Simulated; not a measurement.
PtGe, response to strain

Consider PtGe (space group Pnma, No. 62).

```
PtGe
1.0
    5.81870     0.00000     0.00000
    0.00000     3.75708     0.00000
    0.00000     0.00000     6.17516
Pt Ge
4 4
Direct
  0.99778   0.25000   0.19239
  0.49778   0.25000   0.30761
  0.00222   0.75000   0.80761
  0.50222   0.75000   0.69239
  0.18633   0.25000   0.58845
  0.68633   0.25000   0.91155
  0.81367   0.75000   0.41155
  0.31367   0.75000   0.08845
```

Cartesian axes are those of the cell as printed.

Strains are applied to the cell and any free atomic positions relax; under biaxial strain the out-of-plane vector relaxes too.

Levels (PAW): PBE (420 eV, spin-orbit coupling left out); r2SCAN (500 eV, no spin-orbit coupling).

The base cell above is that of PBE; each level relaxes its own structures.

Notes on the quantities. pressure: mean of the normal stresses, compression positive.

```json
[
 {"case": "biaxial strain +0.19 %, plane normal [001], relaxed out of plane", "pressure, PBE": "-0.3 GPa", "pressure, r2SCAN": "___"},
 {"case": "isotropic strain −0.96 %", "pressure, PBE": "4.5 GPa", "pressure, r2SCAN": "___"},
 {"case": "isotropic strain +0.91 %", "pressure, PBE": "-3.6 GPa", "pressure, r2SCAN": "-4.0 GPa"},
 {"case": "tensor shear ε_xy = −0.53 %", "pressure, PBE": "0.0 GPa", "pressure, r2SCAN": "0.0 GPa"},
 {"case": "tensor shear ε_yz = −2.11 %", "pressure, PBE": "0.2 GPa", "pressure, r2SCAN": "0.2 GPa"}
]
```

**Question.** What belongs in the blanks?

**Answer.** 
- biaxial strain +0.19 %, plane normal [001], relaxed out of plane, pressure, r2SCAN: -0.3 GPa
- isotropic strain −0.96 %, pressure, r2SCAN: 5.0 GPa

The two levels differ by at most about 0.5 GPa. They put the cases in the same order.

Without a gap, meshes like the base's 8×12×8 leave anisotropic stresses uncertain by several tenths of a GPa, and small strain energies with them. No phonon test of stability was made. All final runs are without spin polarisation.
